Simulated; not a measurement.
The reference is Cs2AgBiBr6 (space group Fm-3m, No. 225; a = 11.4770 Å). Axes: x, y, z lie along the cube axes.

(Cell as relaxed with PBE.)

Levels (PAW): PBE (420 eV, no spin-orbit coupling); r2SCAN (500 eV, no spin-orbit coupling).

Each level relaxes its own structure.

```
base                      PBE    r2SCAN
-------------------  --------  --------
volume per atom      37.79 Å³  36.49 Å³
lattice parameter a  11.477 Å  11.343 Å
band gap              1.32 eV   1.67 eV
```

Perturbation: strain tensor (xx, yy, zz, yz, xz, xy) = (+1.88, +1.91, +0.97, +0.44, −1.18, −0.85) %, atoms relaxed at fixed cell.

| quantity | PBE | r2SCAN |
|---|---|---|
| valley order (the lowest conduction-band minima on the path, energy above the VBM, named in the base's zone) | L along [111] 1.35 eV; L along [1-11] 1.36 eV; L along [11-1] 1.36 eV; L along [1-1-1] 1.39 eV | L along [111] 1.70 eV; L along [1-11] 1.71 eV; L along [11-1] 1.72 eV; L along [1-1-1] 1.75 eV |
| electron mass | 0.34 mₑ along k, 0.27 mₑ across (at L) | 0.36 mₑ along k, 0.27 mₑ across (at L) |
| stress (xx, yy, zz, yz, xz, xy; compression positive) | (-0.85, -0.86, -0.79, -0.05, 0.14, 0.10) GPa | (-1.04, -1.05, -0.91, -0.06, 0.17, 0.12) GPa |

Both order the valleys alike. Neither level is exact; r2SCAN is the comparison here, not a measurement.

With Bi present, leaving out spin-orbit coupling can change the band edges. Masses are band curvatures over ±0.01 Å⁻¹ around the edge. Along k means along the line from Γ to the band edge. No phonon test of stability was made.
